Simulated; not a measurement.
# (Ga,Sc)2O3: GaSc$_{7}$O$_{12}$

A 20-atom cell of (Ga,Sc)2O3 started in the beta-gallia structure, site fractions Ga 0.125, Sc 0.875, short-range order -0.29 in the first shell of the mixed sites (0 is random, a negative value favours unlike neighbours), space group P1 at the end.

Methods: PBE (plane waves to 420 eV, PAW); HSE06 (plane waves to 420 eV, PAW). Geometries and values that name no level are of the first. No spin–orbit coupling; PBE gaps are too small against experiment. Its k-point mesh 4×4×4, Fermi–Dirac width 0.01 eV. HSE06 ran on meshes of its own (3×3×3); its edges and gaps are taken over the mesh and over extra points off it, mostly where PBE has its edges.

volume per atom: 12.13 Å³
O–Sc bonds: 2.157 Å on average, from 1.997 to 2.551 (42)
Ga–O bonds: 2.011 Å on average, from 1.907 to 2.180 (5)
check of the structure type: not passed: over a tenth of the atoms count other neighbours than the ideal type within 1.2 times their shortest bond (scaled by covalent radii), so no mixing enthalpy is given
PBE gap over the mesh and listed points off it: 3.82 eV
HSE06 gap (3×3×3 mesh): 5.53 eV

```yaml
crystal:
  lattice:
    - [0.07466, -6.32893, -0.10105]
    - [5.88983, -1.65825, -0.34109]
    - [-1.64785, 3.27724, 6.66909]
  atoms:
    - { symbol: Sc, position: [0.17326, 0.70830, 0.67627] }
    - { symbol: Ga, position: [0.67129, 0.70965, 0.65115] }
    - { symbol: Sc, position: [0.83846, 0.29331, 0.33091] }
    - { symbol: Sc, position: [0.33689, 0.29375, 0.32815] }
    - { symbol: Sc, position: [0.65678, 0.72246, 0.17447] }
    - { symbol: Sc, position: [0.15527, 0.72423, 0.17388] }
    - { symbol: Sc, position: [0.35060, 0.26446, 0.82173] }
    - { symbol: Sc, position: [0.83775, 0.28587, 0.82294] }
    - { symbol: O, position: [0.13183, 0.06419, 0.79670] }
    - { symbol: O, position: [0.64239, 0.04291, 0.78940] }
    - { symbol: O, position: [0.86442, 0.93998, 0.20936] }
    - { symbol: O, position: [0.36282, 0.93902, 0.20395] }
    - { symbol: O, position: [0.81817, 0.68578, 0.47263] }
    - { symbol: O, position: [0.33156, 0.69092, 0.48563] }
    - { symbol: O, position: [0.18641, 0.31559, 0.52618] }
    - { symbol: O, position: [0.68567, 0.32477, 0.52842] }
    - { symbol: O, position: [0.97061, 0.42402, 0.14944] }
    - { symbol: O, position: [0.46203, 0.41459, 0.14536] }
    - { symbol: O, position: [0.00571, 0.59435, 0.85146] }
    - { symbol: O, position: [0.51808, 0.56184, 0.86197] }
```
